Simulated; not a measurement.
## A slab of composition MgO (8 atoms a cell, 6.7 Å from the lowest to the highest atom), a constructed model, named by its composition alone, at the in-plane lattice given

These are HSE06, at the PBE geometry (plane waves to 420 eV, PAW) values and carry that method's errors.

Set-up: 8 atoms; mesh 6x6x1; 0.025 eV smearing; dipole correction on; single point; on the structure that PBE left; no spin, no spin-orbit, no U.

End structure:

```
CELL_PARAMETERS angstrom
      3.30000     0.00000     0.00000
     -1.65000     2.85788     0.00000
      0.00000     0.00000    25.50000
ATOMIC_POSITIONS crystal
  O  0.33333 0.66667 0.34124
  Mg 0.66667 0.33333 0.34355
  O  0.66667 0.33333 0.42973
  Mg 0.33333 0.66667 0.42936
  O  0.33333 0.66667 0.51654
  Mg 0.66667 0.33333 0.51691
  O  0.66667 0.33333 0.60504
  Mg 0.33333 0.66667 0.60273
```

```json
{
  "gap_of_the_slab_on_its_k_mesh": "5.17 eV",
  "highest_filled_level_below_the_top_vacuum_level": "6.55 eV",
  "cost": "very roughly 6 core-minutes"
}
```
